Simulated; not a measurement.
Short convergence ladders for a (001) slab of LiCl (cut from a parent of space group no. 225; 8 atoms in the cell)

```yaml
crystal:
  lattice:
    - [3.64543, 0.00000, 0.00000]
    - [-3.64543, 3.64543, 0.00000]
    - [0.00000, 0.00000, 21.73310]
  atoms:
    - { symbol: Cl, position: [0.00000, 0.50000, 0.44070] }
    - { symbol: Cl, position: [0.00000, 0.00000, 0.32209] }
    - { symbol: Cl, position: [0.00000, 0.50000, 0.67791] }
    - { symbol: Cl, position: [0.00000, 0.00000, 0.55930] }
    - { symbol: Li, position: [0.00000, 0.00000, 0.44070] }
    - { symbol: Li, position: [0.00000, 0.50000, 0.32209] }
    - { symbol: Li, position: [0.00000, 0.00000, 0.67791] }
    - { symbol: Li, position: [0.00000, 0.50000, 0.55930] }
```

Base method: PBEsol, default PAW files made with PBE (plane waves).

Base settings: basis.ecutwfc = 30.9 Ry; kpoints.mp_grid.grid = 9 9 1; hamiltonian.xc = pbesol; hamiltonian.pseudopotentials = {kind: paw} (the program's default PAW files); scf.occupations.method = fermi_dirac; scf.occupations.width = 0.0037 Ry.

The count of work is k-points × plane waves × bands × iterations; it is no time. 

**The vacuum**

The mesh stays at the base's, so the ladder's end is converged at best in this setting alone.

Only quantities that move along the ladder and can be compared are tabulated.

| vacuum between outermost atoms (Å) | free energy less the last step's (meV/atom) | largest difference of a force vector from the last step's (eV/Å) | gap on the mesh (eV) | count of work / last |
|---|---|---|---|---|
| 3.0 | -31.17 | 0.299 | 5.759 | 0.29 |
| 4.0 | -6.59 | 0.071 | 5.281 | 0.31 |
| 5.0 | -1.22 | 0.012 | 5.156 | 0.34 |
| 6.0 | -0.25 | 0.002 | 5.142 | 0.42 |
| 7.0 | -0.05 | 0.001 | 5.182 | 0.46 |
| 8.0 | -0.01 | 0.000 | 5.252 | 0.42 |
| 10.0 | 0.00 | 0.000 | 5.371 | 0.47 |
| 12.0 | 0.00 | 0.000 | 5.428 | 0.52 |
| 14.0 | 0.00 | 0.000 | 5.450 | 0.58 |
| 17.0 | 0.00 | 0.000 | 5.460 | 0.77 |
| 20.0 | 0.00 | 0.000 | 5.462 | 0.86 |
| 25.0 | 0.00 | 0.000 | 5.462 | 0.87 |
| 30.0 | 0.00 | 0.000 | 5.462 | 1.0 |

Smallest vacuum between outermost atoms (Å) that holds the gap on the mesh within 0.05 eV of the last step, with all finer ones: 12.0; the step before is off by 0.091 eV.

Smallest vacuum between outermost atoms (Å) that holds the forces within 0.02 eV/Å of the last step, with all finer ones: 5.0, at 0.34 of the last step's count of work; the step before is off by 0.071 eV/Å.

Smallest vacuum between outermost atoms (Å) that holds the free energy within 2 meV/atom of the last step, with all finer ones: 5.0, at 0.34 of the last step's count of work; the step before is off by 6.6 meV/atom.

**The plane-wave cutoff**

The mesh stays at the base's, so the ladder's end is converged at best in this setting alone.

Only quantities that move along the ladder and can be compared are tabulated.

| basis.ecutwfc | free energy less the last step's (meV/atom) | largest difference of a force vector from the last step's (eV/Å) | count of work / last |
|---|---|---|---|
| 15.4 Ry | 213.21 | 0.035 | 0.13 |
| 18.4 Ry | 47.08 | 0.002 | 0.16 |
| 21.7 Ry | 8.01 | 0.001 | 0.21 |
| 26.1 Ry | 0.61 | 0.000 | 0.32 |
| 30.9 Ry | 0.24 | 0.000 | 0.35 |
| 37.1 Ry | 0.14 | 0.000 | 0.47 |
| 46.3 Ry | 0.06 | 0.000 | 0.65 |
| 61.7 Ry | 0.00 | 0.000 | 1.0 |

Coarsest basis.ecutwfc that holds the free energy within 1 meV/atom of the last step, with all finer ones: 26.1 Ry, at 0.32 of the last step's count of work; the step before is off by 8.0 meV/atom.

Coarsest basis.ecutwfc that holds the forces within 0.01 eV/Å of the last step, with all finer ones: 18.4 Ry, at 0.16 of the last step's count of work; the step before is off by 0.035 eV/Å.

On the base run: the starting cell has typed, rounded lattice constants, without a prior relaxation at this level. The slab is cut from that crystal, and its faces are unrelaxed. Its lattice was rescaled by up to half a per cent. Spin polarisation is off, which suits this closed-shell ionic slab; a gap of a slab can lie between surface states.

Keys are those of the program.
